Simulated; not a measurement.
A set of cells, compared by their Bader charge of H.

Cell A: a layer of MoS2 (R3m), 49 atoms, hexagonal cell of 12.61 Å (137.8 Å²), symmetry P3m1 within 0.02 Å, 4.6 Å thick under 16 Å of vacuum, in-plane vectors held at the crystal's; planes from bottom to top: S16 | Mo16 | S16 | H, its two faces unlike (dipole correction applied); added, foreign or displaced atoms, above the top plane: H bound to 1 S at 1.42 Å; the host is a cell whose start was taken from, or built on, an entry of a structure database, and that this text hasn't matched to a measured one; spin state with PBE: net moment 0.9 μB a cell, k-point mesh 2×2×1.
```
CELL_PARAMETERS angstrom
     12.61276     0.00000     0.00000
     -6.30638    10.92297     0.00000
      0.00000     0.00000    20.16062
ATOMIC_POSITIONS crystal
  Mo 0.99907 0.99959 0.46842
  S  0.16540 0.08177 0.54659
  S  0.16699 0.08440 0.39099
  Mo 0.99907 0.24948 0.46842
  S  0.16540 0.33363 0.54659
  S  0.16699 0.33259 0.39099
  Mo 0.00000 0.50000 0.46819
  S  0.16659 0.58341 0.54600
  S  0.16691 0.58309 0.39047
  Mo 0.00000 0.75000 0.46819
  S  0.16659 0.83318 0.54600
  S  0.16691 0.83382 0.39047
  Mo 0.25007 0.00014 0.46846
  S  0.41637 0.08177 0.54659
  S  0.41741 0.08440 0.39099
  Mo 0.25173 0.25087 0.46910
  S  0.41667 0.33333 0.54598
  S  0.41667 0.33333 0.38968
  Mo 0.25007 0.49993 0.46846
  S  0.41637 0.58460 0.54659
  S  0.41741 0.58301 0.39099
  Mo 0.25000 0.75000 0.46819
  S  0.41635 0.83318 0.54622
  S  0.41678 0.83339 0.39039
  Mo 0.50052 0.99959 0.46842
  S  0.66693 0.08307 0.54623
  S  0.66674 0.08326 0.39050
  Mo 0.49913 0.25087 0.46910
  S  0.66823 0.33363 0.54659
  S  0.66560 0.33259 0.39099
  Mo 0.49913 0.49827 0.46910
  S  0.66823 0.58460 0.54659
  S  0.66560 0.58301 0.39099
  Mo 0.50052 0.75093 0.46842
  S  0.66693 0.83386 0.54623
  S  0.66674 0.83347 0.39050
  Mo 0.75000 0.00000 0.46831
  S  0.91614 0.08307 0.54623
  S  0.91653 0.08326 0.39050
  Mo 0.75041 0.24948 0.46842
  S  0.91682 0.33365 0.54622
  S  0.91661 0.33322 0.39039
  Mo 0.74986 0.49993 0.46846
  S  0.91682 0.58341 0.54600
  S  0.91618 0.58309 0.39047
  Mo 0.75041 0.75093 0.46842
  S  0.91682 0.83318 0.54622
  S  0.91661 0.83339 0.39039
  H  0.41667 0.33333 0.61632
```

Cell B: a sheet of composition Mo16HS32 built on MoS2 (R3m) (0001), with 32 atoms on that crystal's sites and one S plane shifted, so that Mo is octahedral (a distorted 1T layer, a metastable phase) and not trigonal prismatic as in the crystal and cell A, 49 atoms, hexagonal cell of 12.61 Å (137.8 Å²), symmetry Cm within 0.02 Å, 4.3 Å thick under 16 Å of vacuum, in-plane vectors held at the crystal's; planes from bottom to top: S16 | Mo16 | S16 | H, its two faces unlike (dipole correction applied); foreign atoms: H bound to 1 S at 1.36 Å; the host is a cell whose start was taken from, or built on, an entry of a structure database, and that this text hasn't matched to a measured one; spin state with PBE: no moments, k-point mesh 2×2×1.
```
CELL_PARAMETERS angstrom
     12.61276     0.00000     0.00000
     -6.30638    10.92297     0.00000
      0.00000     0.00000    20.16062
ATOMIC_POSITIONS crystal
  Mo 0.00632 0.02226 0.47162
  S  0.16271 0.08352 0.55510
  S  0.07758 0.16529 0.38095
  Mo 0.98492 0.22736 0.46568
  S  0.16457 0.33351 0.53919
  S  0.08238 0.41701 0.40003
  Mo 0.01266 0.52532 0.47316
  S  0.16567 0.58107 0.55627
  S  0.08494 0.66988 0.38344
  Mo 0.98894 0.72683 0.46673
  S  0.16768 0.83535 0.53932
  S  0.08460 0.91715 0.40144
  Mo 0.26341 0.02682 0.47387
  S  0.42081 0.08352 0.55510
  S  0.33435 0.16870 0.38564
  Mo 0.22489 0.22420 0.46496
  S  0.41621 0.33243 0.52876
  S  0.33197 0.41619 0.40028
  Mo 0.26162 0.52501 0.47246
  S  0.41582 0.58165 0.55522
  S  0.33354 0.66986 0.38285
  Mo 0.23790 0.72683 0.46673
  S  0.41817 0.83415 0.53886
  S  0.33254 0.91715 0.40144
  Mo 0.51594 0.02226 0.47162
  S  0.66817 0.08154 0.55533
  S  0.58771 0.16529 0.38095
  Mo 0.49931 0.22420 0.46496
  S  0.66894 0.33351 0.53919
  S  0.58422 0.41619 0.40028
  Mo 0.51423 0.52845 0.47174
  S  0.66583 0.58165 0.55522
  S  0.58516 0.67032 0.38236
  Mo 0.48725 0.72695 0.46544
  S  0.66720 0.83440 0.53744
  S  0.58318 0.91523 0.39754
  Mo 0.76142 0.02283 0.47088
  S  0.91337 0.08154 0.55533
  S  0.83373 0.16745 0.38118
  Mo 0.74244 0.22736 0.46568
  S  0.91729 0.33457 0.53963
  S  0.83463 0.41701 0.40003
  Mo 0.76338 0.52501 0.47246
  S  0.91540 0.58107 0.55627
  S  0.83632 0.66986 0.38285
  Mo 0.73970 0.72695 0.46544
  S  0.91598 0.83415 0.53886
  S  0.83204 0.91523 0.39754
  H  0.40962 0.31925 0.59565
```

Computed with an electronic-structure code (plane waves, PAW), its PAW set soft_1, cutoff 420 eV. The structures are at rest with PBE+D3(BJ), within the held lattices; other levels are single points on them. Neutral cells; Fermi-Dirac smearing of at most 0.05 eV in the solids, energies taken to zero width. The lattices are those relaxed with PBE+D3(BJ), so at other levels the solids can be strained. Larger cells are relaxed from a start prepared with the learned potential CHGNet till forces fall under 0.03 eV/Å, which some starts already meet. Cells are local rest points, mostly with their start's symmetry. The d electrons get no Hubbard U. No search over spin orders was made beyond those shown. No correction for cell size. A dispersion term ran beside these levels; it doesn't touch the electrons. Electrons of density maxima off the nuclei are shared among the atoms. Mean over the atoms, with the range where they differ; positive means electrons lost.

Task: What does PBE give for the Bader charge of H of each cell (e)?

Result: 
```tsv
system	PBE
A	0.05
B	0.07
```

With PBE the value differs by no more than 0.02 e between the cells.

The program is a quantum-chemistry and plane-wave code.
